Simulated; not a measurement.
Starting geometry of a relaxation of a model of amorphous silicon oxynitride (Si27O24N20), as a machine-learned potential (CHGNet) left it. It is a model cell: composition and starting density were chosen by hand, and all elements were melted together.

```xyz
71
Lattice="9.5276 0.0000 0.0000 0.0000 9.5276 0.0000 0.0000 0.0000 9.5276" Properties=species:S:1:pos:R:3 pbc="T T T"
Si     4.2778     2.6488     2.6568
Si     3.3463     6.1459     8.6632
Si     5.2461     4.0631     7.7327
Si     4.1245     0.8931     0.1759
Si     5.5962     6.8863     8.4959
Si     9.2200     3.6124     7.7146
Si     8.3076     6.4391     7.0929
Si     9.0156     3.5825     1.0071
Si     1.1008     1.5965     4.6649
Si     1.2156     7.1435     3.4461
Si     6.5137     0.2946     7.9211
Si     9.1712     8.6140     7.3774
Si     2.6657     6.0195     5.8850
Si     7.5335     3.5867     6.0059
Si     5.2793     8.5913     6.1677
Si     1.9222     1.2601     7.4097
Si     6.3656     1.1318     4.6308
Si     2.4406     3.7802     7.7522
Si     6.4935     2.4832     0.4685
Si     8.5617     8.8293     4.5375
Si     3.8435     7.7163     1.7122
Si     5.1903     6.4130     4.2421
Si     6.9569     3.9607     3.1074
Si     2.6268     3.6508     1.0325
Si     1.4782     4.0460     3.1308
Si     2.2631     8.3029     6.3469
Si     3.4236     0.9511     4.7732
O      3.1045     0.7516     8.4604
O      3.8914     5.6355     4.8971
O      0.7489     3.1632     4.2692
O      8.1717     4.4008     2.1766
O      2.2739     0.9870     3.5570
O      3.9360     3.0899     7.6672
O      7.3557     2.9185     4.4142
O      9.3293     7.9670     3.3344
O      2.0560     4.6043     6.4007
O      2.2958     7.5361     2.2626
O      8.1063     0.0296     8.2173
O      9.4415     7.1376     8.0957
O      7.1144     6.3580     8.2543
O      8.1187     2.5171     7.1070
O      0.9209     5.5522     3.2592
O      5.9789     3.8352     6.2964
O      4.0335     9.2855     1.3259
O      8.0764     2.2404     0.7689
O      5.9976     2.9651     2.1136
O      6.1092     5.1532     3.6529
O      4.8219     7.2828     2.9129
O      8.9688     4.3937     9.1294
O      7.1730     9.5249     3.7871
O      6.1646     3.7771     9.0779
N      8.6366     4.8238     6.4879
N      3.7461     2.3187     1.0312
N      1.1578     9.3052     7.2045
N      9.3488     0.6768     5.0159
N      3.1758     3.9777     2.7550
N      1.1307     2.7008     7.9724
N      2.4039     1.7951     5.8563
N      2.6913     7.0021     7.3474
N      4.3681     6.8582     0.3192
N      5.9461     7.3228     5.3713
N      4.8227     1.6789     4.0063
N      6.1242     0.6931     6.2468
N      1.7203     7.2369     5.0814
N      5.4844     8.4596     7.8854
N      5.8033     1.1390     9.2700
N      8.4000     7.8518     6.0043
N      1.0277     3.3575     1.5811
N      2.5370     4.7266     9.2225
N      4.7091     5.6174     7.7525
N      3.6822     9.0281     5.6333
```

Computed with PBE, scalar-relativistic without spin-orbit coupling (plane waves to 420 eV, PAW). Sampling: the zone centre alone; Fermi-Dirac width 0.02 eV; no spin polarisation. The cell may change its volume, not its shape.

Cut-offs for bonds: Si-Si 2.60 Å, Si-O 2.08 Å, Si-N 2.06 Å, O-O 1.58 Å, O-N 1.64 Å, N-N 1.70 Å. Two cations that share two anions don't count as bonded, nor two that share one unless they lie closer than Si-Si 2.38 Å.

Problem. What does the relaxation do?

Solution. The energy falls by 22 meV/atom in 16 steps, and the largest force component goes from 0.90 to 0.016 eV/Å. Self-consistency was reached. The volume changes by +5.8 %, to 915.2 Å³ (the energy change holds a step of up to some meV/atom where a fresh plane-wave basis is taken at the new cell). Stress components of up to 3.4 GPa stay. Mean coordination at one set of cut-offs (metal atoms count anions alone where O, N, F or Cl are present): Si 4.00 to 4.00, O 2.08 to 2.08, N 2.90 to 2.90. A later run seeded with moments lost them.

Problem. How do the atoms move (Å, apart from the cell's own change and a common shift)?

Solution. 
```
atom     dx     dy     dz
----  -----  -----  -----
Si1   -0.53  -0.34   0.15
O32    0.28   0.33   0.02
N55    0.27  -0.05  -0.22
Si27   0.13   0.03   0.23
O41    0.14   0.03  -0.16
N53   -0.13  -0.10   0.06
O50    0.09   0.12   0.10
Si9    0.10   0.12   0.00
Si23  -0.10  -0.08  -0.07
N56   -0.10  -0.08  -0.02
O48   -0.06  -0.11  -0.04
N67    0.04   0.12   0.00
O45    0.01   0.03  -0.12
O46    0.05  -0.09  -0.07
Si7   -0.05   0.09  -0.06
O43    0.05  -0.02   0.10
N68   -0.06   0.10  -0.01
Si20   0.09   0.06  -0.01
N71   -0.01   0.01   0.11
N61   -0.06  -0.06  -0.06
O34   -0.09  -0.02   0.04
Si25  -0.07   0.06  -0.04
O39   -0.07   0.05  -0.05
N60   -0.06   0.06  -0.04
Si17   0.03   0.08   0.03
Si15   0.02  -0.07  -0.06
O31   -0.03  -0.08   0.03
Si22  -0.04  -0.07  -0.03
O40   -0.03   0.04  -0.07
N65    0.03  -0.03  -0.07
O30    0.05   0.07   0.01
N52   -0.04   0.06   0.04
O29   -0.03  -0.06  -0.03
O38   -0.04   0.04  -0.04
Si14   0.01   0.07  -0.01
O51   -0.02  -0.07  -0.01
O47   -0.01  -0.07   0.01
O35    0.01  -0.04   0.05
N64    0.06  -0.02   0.02
O36    0.04   0.02   0.05
N62    0.01  -0.05   0.04
N59    0.04  -0.05  -0.02
O49   -0.01  -0.04  -0.04
N70    0.02  -0.01   0.06
Si8   -0.05   0.02  -0.02
Si26  -0.01  -0.04   0.04
O42    0.03   0.05   0.01
Si12  -0.01   0.05   0.01
N58    0.00  -0.01   0.05
N63   -0.01  -0.05  -0.03
Si10   0.02   0.02   0.04
Si6    0.03   0.02  -0.03
O28   -0.01   0.04   0.02
Si16  -0.01  -0.01   0.04
O37    0.00   0.04   0.02
Si24  -0.03  -0.03   0.01
N57    0.04   0.02   0.00
N69    0.04  -0.03   0.00
Si3    0.01   0.00   0.04
Si11  -0.04  -0.01  -0.02
Si18   0.04   0.01   0.01
O33    0.01   0.04   0.00
Si13   0.03  -0.02  -0.01
Si2    0.01  -0.03   0.02
N66   -0.03  -0.02  -0.01
Si19   0.00  -0.03   0.01
Si5   -0.01   0.01  -0.03
N54    0.01   0.00   0.03
O44    0.01  -0.02  -0.01
Si21  -0.02  -0.01   0.00
Si4   -0.02  -0.01   0.01
```
